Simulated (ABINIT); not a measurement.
Troubleshooting ABINIT: a failed run on K4Br2O (I4/mmm, 7 atoms in the cell). The aim is a self-consistent single point with DFT, PBEsol, plane waves, PAW (JTH v2.0 PBE PAW, files made for PBE).

Cell that was meant: a = 9.0156 Å, b = 9.0156 Å, c = 9.0156 Å, α = 146.86°, β = 146.86°, γ = 47.57°.

Part of the input:

```
         0.6441500000    0.6441500000    0.0000000000
         0.0000000000    0.0000000000    0.0000000000
ecut 24
pawxcdev 0
ixc -116133
occopt 1
nband 32
```

Log, with long lists cut:

```
    or (much preferred) use input primitive vectors that are accurate to better than 1.0e-8.
    This message will only be printed once, even if there are other datasets where tolsym is bigger than 1.0e-8.
...

 symlatt: the Bravais lattice is tI (body-centered tetragonal)
 symspgr: spgroup= 139  I4/m m m   (=D4h^17)
 symspgr: optical characteristics = uniaxial
 Optical axis (in reduced coordinates, real space ) :  -1  -1   0
 Perdew, Burke & Ernzerhof SOL
 J. P. Perdew, A. Ruzsinszky, G. I. Csonka, O. A. Vydrov, G. E. Scuseria, L. A. Constantin, X. Zhou, and K. Burke, Phys. Rev. Lett. 100, 136406 (2008)
 Perdew, Burke & Ernzerhof SOL
 J. P. Perdew, A. Ruzsinszky, G. I. Csonka, O. A. Vydrov, G. E. Scuseria, L. A. Constantin, X. Zhou, and K. Burke, Phys. Rev. Lett. 100, 136406 (2008)

 LMac pawujat is:            0
getng is called for the coarse grid:
 For input ecut=  2.400000E+01 best grid ngfft=      80      80      80
       max ecut=  2.722825E+01

 ==== FFT mesh ====
  FFT mesh divisions ........................    80   80   80
  Augmented FFT divisions ...................    81   81   80
  FFT algorithm .............................   312
  FFT cache size ............................    16
 getmpw: optimal value of mpw= 8292
getng is called for the fine grid:
 Using supplied coarse mesh as initial guess.
 For input ecut= -1.000000E+00 best grid ngfft=      80      80      80
       max ecut=  2.722825E+01

 ==== FFT mesh ====
  FFT mesh divisions ........................    80   80   80
  Augmented FFT divisions ...................    81   81   80
  FFT algorithm .............................   312
  FFT cache size ............................    16
 Symmetries : space group I4/m m m (#139); Bravais tI (body-center tetrag.)

 getdim_nloc: deduce lmnmax  =  13, lnmax  =   5,
                      lmnmaxso=  13, lnmaxso=   5.

--- !ERROR
src_file: m_memeval.F90
src_line: 2443
mpi_rank: 0
message: |
    The value of (paw)ecutdg is zero or negative, which is forbidden.
...

 abinit_abort: decision taken to exit. Check above messages for more info
Abort(13) on node 0 (rank 0 in comm 0): application called MPI_Abort(MPI_COMM_WORLD, 13) - process 0

--- !ERROR
src_file: m_memeval.F90
src_line: 2443
mpi_rank: 0
message: |
    The value of (paw)ecutdg is zero or negative, which is forbidden.
...
```

Question: From the messages shown, name the fault and mend the input.

Answer: The fault is no cutoff for the fine PAW grid. PAW runs need a second, finer grid for the compensation charges. To fix it, give the fine-grid cutoff. The program stopped before any SCF iteration.

The sound input it was made from differs as follows (other fixes are possible):
```diff
+pawecutdg 48
```

With that input, the run converged in 26 iterations: free energy E − TS -4284.84 eV; top of the valence band (on the code's own zero) 2.07 eV; gap on the k-point mesh 0.98 eV; pressure -0.24 GPa; largest force (vector length) 0.034 eV/Å (DFT, PBEsol, plane waves, PAW (JTH v2.0 PBE PAW, files made for PBE)).

On the sound input: the starting cell comes from a database of computed structures (which also holds hypothetical and non-ambient phases and stackings), without a prior relaxation at this level. The potentials were made for another functional than the one used.
